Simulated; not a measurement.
Base system: GaN in the zinc blende structure (space group F-43m, No. 216; a = 4.4981 Å).

Level of theory: Kohn–Sham DFT with the PBEsol functional, run with PAW and 420 eV plane waves, no spin-orbit coupling.

Carriers are added at fixed cell with a uniform background; the Fermi–Dirac width is that of 300 K.

One change was made to it. Results:

The Fermi level relative to the doped band's edge (positive inside the band; to 0.05 eV) amounts to +0.80 eV; the gap between the host's bands rises by 0.46 eV, from 1.70 eV to 2.16 eV; the gap character stays direct at Γ.

Problem. What was done to the base?
(A) electrons 7.0×10^21 cm⁻³
(B) holes 2.0×10^22 cm⁻³
(C) electrons 2.0×10^22 cm⁻³
(D) holes 5.0×10^20 cm⁻³
(E) electrons 5.0×10^20 cm⁻³

Solution. B, holes 2.0×10^22 cm⁻³. For comparison, the gap between the host's bands in the other runs: electrons 5.0×10^20 cm⁻³ gives 1.69 eV; holes 5.0×10^20 cm⁻³ gives 1.71 eV; electrons 7.0×10^21 cm⁻³ gives 1.62 eV; electrons 2.0×10^22 cm⁻³ gives 1.52 eV.

Charged cell with a jellium background: band edges are those of the host's band count, energies are not comparable with the neutral cell, and many-body gap narrowing is missing. Whether these cells are dynamically stable was not tested. This is not the structure that GaN has at room temperature and ambient pressure.
